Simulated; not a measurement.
System: LaNbO4 (I4₁/a, No. 88, 12 atoms in the cell; start COD 1536266; the formula has other measured phases). Method: r²SCAN+rVV10 (PAW).

Run with plane-wave cutoff 560 eV, 10×10×10 k mesh, Fermi–Dirac smearing 0.01 eV, no spin polarisation, scalar-relativistic PAW data made under PBE.

Cell (relaxed at this level):

```cif
data_La4Nb4O16
_chemical_formula_sum 'La4 Nb4 O16'
_space_group_name_H-M_alt 'I41/a :1'
_space_group_IT_number 88
_space_group_name_Hall 'I 4bw -1bw'
_cell_length_a 5.38945
_cell_length_b 5.38945
_cell_length_c 11.55341
_cell_angle_alpha 90.000
_cell_angle_beta 90.000
_cell_angle_gamma 90.000
loop_
_space_group_symop_operation_xyz
  'x, y, z'
  '-y, x+1/2, z+1/4'
  '-x+1/2, -y+1/2, z+1/2'
  'y+1/2, -x, z+3/4'
  '-x, -y+1/2, -z+1/4'
  'y, -x, -z'
  'x+1/2, y, -z+3/4'
  '-y+1/2, x+1/2, -z+1/2'
  'x+1/2, y+1/2, z+1/2'
  '-y+1/2, x, z+3/4'
  '-x, -y, z'
  'y, -x+1/2, z+1/4'
  '-x+1/2, -y, -z+3/4'
  'y+1/2, -x+1/2, -z+1/2'
  'x, y+1/2, -z+1/4'
  '-y, x, -z'
loop_
_atom_site_label
_atom_site_type_symbol
_atom_site_symmetry_multiplicity
_atom_site_Wyckoff_symbol
_atom_site_fract_x
_atom_site_fract_y
_atom_site_fract_z
_atom_site_occupancy
La1 La 4 b 0.00000 0.00000 0.50000 1
Nb1 Nb 4 a 0.00000 0.00000 0.00000 1
O1 O 16 f 0.24233 0.16328 0.08673 1
```
(The calculation used a cell of 12 atoms; values per cell refer to that cell.)

### Question
Estimate the band gap, smallest direct gap on the k points sampled and Γ–Γ gap that the calculation returns.

### Answer

band gap: 4.65 eV
smallest direct gap on the k points sampled: 4.75 eV
Γ–Γ gap: 5.00 eV

Note: the relaxation could not lower the start's symmetry, so a distorted cell can lie lower.

Spin–orbit coupling is not included.
